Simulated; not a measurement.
Start of a relaxation of (Al,B)As alloy cell Al5As8B3 (zinc blende start), prepared with a machine-learned potential:

```
CELL_PARAMETERS angstrom
      0.00000     5.32797     5.32797
      5.32797     0.00000     5.32797
      5.47407     5.47407    -0.14610
ATOMIC_POSITIONS crystal
  Al 0.99761 0.99761 0.99000
  Al 0.99669 0.99669 0.50992
  Al 0.99761 0.51478 0.99000
  B  0.00279 0.49734 0.50253
  Al 0.51478 0.99761 0.99000
  B  0.49734 0.00279 0.50253
  Al 0.50726 0.50726 0.97823
  B  0.49734 0.49734 0.50253
  As 0.12355 0.12355 0.12935
  As 0.15181 0.15181 0.60048
  As 0.11329 0.60638 0.17396
  As 0.15181 0.59591 0.60048
  As 0.60638 0.11329 0.17396
  As 0.59591 0.15181 0.60048
  As 0.60637 0.60637 0.17396
  As 0.63947 0.63947 0.58160
```

These are PBE (plane waves to 420 eV, PAW) values and carry that method's errors. Scalar-relativistic, without spin–orbit coupling. Its k-point mesh 4×4×4, Fermi–Dirac width 0.01 eV.

Held fixed: nothing of the cell; free forces relaxed under 0.03 eV/Å.

Q: What does it relax into, and how much energy is released?

A: The energy falls by 0.788 eV, and the end has space group R3m, which the start had and the run cannot lower.

```
CELL_PARAMETERS angstrom
      0.00000     5.39674     5.39674
      5.39674     0.00000     5.39674
      5.43864     5.43864    -0.04190
ATOMIC_POSITIONS crystal
  Al 0.99858 0.99858 0.99867
  Al 0.00189 0.00189 0.49434
  Al 0.99858 0.50417 0.99867
  B  0.00879 0.49738 0.49644
  Al 0.50417 0.99858 0.99867
  B  0.49738 0.00879 0.49644
  Al 0.49956 0.49956 0.00131
  B  0.49738 0.49738 0.49644
  As 0.12674 0.12674 0.11979
  As 0.14361 0.14361 0.60517
  As 0.11421 0.61271 0.16036
  As 0.14361 0.60762 0.60517
  As 0.61271 0.11421 0.16036
  As 0.60762 0.14361 0.60517
  As 0.61271 0.61271 0.16036
  As 0.63245 0.63245 0.60265
```
